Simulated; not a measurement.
Given:

```
CELL_PARAMETERS angstrom
      0.03637     3.19072     3.19072
      3.19072     0.03637     3.19072
      3.22709     3.22709     0.00000
ATOMIC_POSITIONS crystal
  K  0.00000 0.00000 0.00000
  Cl 0.50000 0.50000 0.50000
```

No spin polarisation.

The values are results of PBE, PAW, 420 eV (no spin-orbit coupling), not measurements. Settings: 9×9×9 k-points, 0.05 eV Fermi–Dirac smearing.

Predict the electron mass, stress, band gap and gap character.

Electron mass: 0.45 mₑ (at Γ)
Stress (xx, yy, zz, yz, xz, xy; compression positive): (0.00, 0.00, 0.00, 0.00, 0.00, -0.15) GPa
Band gap: 5.02 eV
Gap character: direct at Γ

The cells carry an imposed strain or load. Effective masses come from finite differences of ±0.01 Å⁻¹. Stability against distortions was not tested. The cell was made from KCl in the rock salt structure (space group Fm-3m, No. 225) by this change: tensor shear ε_xy = +1.14 %.
